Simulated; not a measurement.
Ba(Zr,Ti)S3: Ba₂TiZrS₆

A 20-atom cell of Ba(Zr,Ti)S3 started in the GdFeO3-type perovskite structure, site fractions Zr 0.500, Ti 0.500, short-range order -0.33 in the first shell of the mixed sites (0 is random, a negative value favours unlike neighbours), space group P2_1/m at the end, an ordered arrangement that its symmetry holds.

Levels used, each named beside its values: PBE (plane waves to 420 eV, PAW); HSE06 (plane waves to 420 eV, PAW). Geometries and values that name no level are of the first. No spin–orbit coupling; the runs are not spin-polarised; PBE gaps are too small against experiment. Its k-point mesh 3×3×2, Fermi–Dirac width 0.01 eV. HSE06 ran on meshes of its own (2×2×2); its edges and gaps are taken over the mesh and over extra points off it, mostly where PBE has its edges.

- volume per atom: 23.94 Å³
- Ba–S bonds: 3.388 Å on average, from 3.151 to 3.844 (40)
- Ba–Zr bonds: 4.276 Å on average, from 4.073 to 4.488 (16)
- Ba–Ti bonds: 4.274 Å on average, from 4.028 to 4.535 (16)
- S–Zr bonds: 2.540 Å on average, from 2.507 to 2.561 (12)
- check of the structure type: not passed: over a tenth of the atoms count other neighbours than the ideal type within 1.2 times their shortest bond (scaled by covalent radii), so no mixing enthalpy is given
- PBE gap over the mesh and listed points off it: 0.49 eV
- HSE06 gap (2×2×2 mesh): 1.22 eV

```yaml
crystal:
  lattice:
    - [0.00369, 0.00000, 6.93130]
    - [6.97695, 0.00000, 0.00375]
    - [0.00000, 9.90270, 0.00000]
  atoms:
    - { symbol: Ba, position: [0.00943, 0.04459, 0.25000] }
    - { symbol: Ba, position: [0.99057, 0.95541, 0.75000] }
    - { symbol: Ba, position: [0.50779, 0.46353, 0.75000] }
    - { symbol: Ba, position: [0.49221, 0.53647, 0.25000] }
    - { symbol: Zr, position: [0.50000, 0.00000, 0.00000] }
    - { symbol: Ti, position: [0.00000, 0.50000, 0.00000] }
    - { symbol: Ti, position: [0.00000, 0.50000, 0.50000] }
    - { symbol: Zr, position: [0.50000, 0.00000, 0.50000] }
    - { symbol: S, position: [0.55682, 0.99907, 0.25000] }
    - { symbol: S, position: [0.44318, 0.00093, 0.75000] }
    - { symbol: S, position: [0.05484, 0.50256, 0.75000] }
    - { symbol: S, position: [0.94516, 0.49744, 0.25000] }
    - { symbol: S, position: [0.78929, 0.22202, 0.97099] }
    - { symbol: S, position: [0.21071, 0.77798, 0.02901] }
    - { symbol: S, position: [0.27692, 0.29014, 0.02767] }
    - { symbol: S, position: [0.72308, 0.70986, 0.97233] }
    - { symbol: S, position: [0.72308, 0.70986, 0.52767] }
    - { symbol: S, position: [0.27692, 0.29014, 0.47233] }
    - { symbol: S, position: [0.21071, 0.77798, 0.47099] }
    - { symbol: S, position: [0.78929, 0.22202, 0.52901] }
```
